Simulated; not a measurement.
Base system: a 15-atom supercell of KNbO3 in the cubic perovskite structure (space group Pm-3m, No. 221; a = 4.027 Å) at its relaxed geometry.

Computed with PBE/PAW, without spin-orbit coupling, earlier PAW set.

Base values:

| Quantity | Value |
|---|---|
| Mean distance from the defect site to its nearest host atoms | 2.01 Å |

Perturbation: one Nb atom is replaced by Zr, atoms relaxed at fixed cell, starting from a slightly rattled geometry.

Tabulated Pauling electronegativity and covalent radius: Nb 1.60, 1.64 Å; Zr 1.33, 1.75 Å.

Q: Predict the new largest displacement of a host atom from its site in the perfect cell and mean distance from the defect site to its nearest host atoms.

A: The largest displacement of a host atom from its site in the perfect cell is 0.06 Å; the mean distance from the defect site to its nearest host atoms grows by 0.06 Å, from 2.01 Å to 2.07 Å.

Other magnetic orders, which the real material may have, were not ruled out. In so small a cell the defect repeats every few ångströms: this is an ordered compound, not a dilute defect. No Hubbard U is applied, and correlation can decide whether such a compound is a metal. Many cubic perovskites are stable only at high temperature; tilts and polar distortions were not tested. The defect cell is spin-polarised and ends with 0.9 μB. This is not the structure that KNbO3 has at room temperature and ambient pressure.
